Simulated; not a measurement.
Base system: SnTe in the rock salt structure (space group Fm-3m, No. 225; a = 6.371 Å). Axes: x, y, z lie along the cube axes.

Level of theory: r2SCAN/PAW, no spin-orbit coupling, earlier PAW set.

For the base:

- Band gap = 0.13 eV
- Shortest interatomic distance = 3.186 Å

Now apply this change: uniaxial strain ε_yy = −0.13 %, all other strain components held at zero; the atoms relax in the strained cell.

Estimate the effect on the band gap.

The band gap stays 0.13 eV.

Predict the new stress.

The stress (xx, yy, zz, yz, xz, xy; compression positive) comes out as (0.00, 0.17, 0.00, 0.00, 0.00, 0.00) GPa.

How does this affect the shortest interatomic distance?

The shortest interatomic distance falls by 0.0041 Å to 3.181 Å.

Spin-orbit coupling, missing from the scalar runs, can matter with Te. No phonon test of stability was made. The zero or small gap of SnTe can change with the level of theory.
